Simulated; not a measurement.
The parent structure is Co (space group Fd-3m, No. 227; a = 6.409 Å; ferromagnetic; a cell from a computed database, its experimental status unchecked).

Method: PBEsol (plane waves to 420 eV, PAW, no spin-orbit coupling).

One change was made to it. Results:

```
quantity                      base          after
-------------------  -------------  -------------
magnetic state       ferromagnetic  ferromagnetic
lattice parameter a        6.409 Å        6.342 Å
```

Which of these changes matches the shifts?
A) pressure 0.7 GPa
B) pressure 1.5 GPa
C) pressure 7.5 GPa

C, pressure 7.5 GPa. For comparison, the lattice parameter a in the other runs: pressure 1.5 GPa gives 6.395 Å; pressure 0.7 GPa gives 6.402 Å.

The magnetic state is the one reached from the starting moments; the real material's order can differ, and small cells can't hold many antiferromagnetic ones. Load acts through the strain it causes; cell and atoms are relaxed under it. No phonon test of stability was made. No other phases were tried under pressure. This is not the structure that Co has at room temperature and ambient pressure.

The program is a code for electronic structure.
